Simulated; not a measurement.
A stack in vacuum: 4 layers of alpha-tellurene, started at antiparallel, no shift (facing Te atop Te, which symmetry holds and which is mostly a maximum against sliding).

Level of theory: PBE+D3(BJ) (plane waves to 420 eV, PAW). Spin–orbit coupling is left out; with elements this heavy it can move edges by tenths of an eV. Its k-point mesh 9×9×1, Fermi–Dirac width 0.01 eV. A dipole correction is on. Atoms were relaxed with the in-plane cell held at 4.16 Å.

### Question
Predict its spacing and gap.

### Answer
- gap between facing atomic planes = 3.65, 3.63, 3.65 Å
- step of the vacuum level across the stack (top less bottom) = zero by its mirror symmetry (the run gives it to within 0.01 eV)
- PBE gap over the mesh and listed points off it = 0.29 eV, indirect (lowest direct gap 0.46 eV)
- valence and conduction edges under the vacuum level of the lower face = 4.69 and 4.39 eV
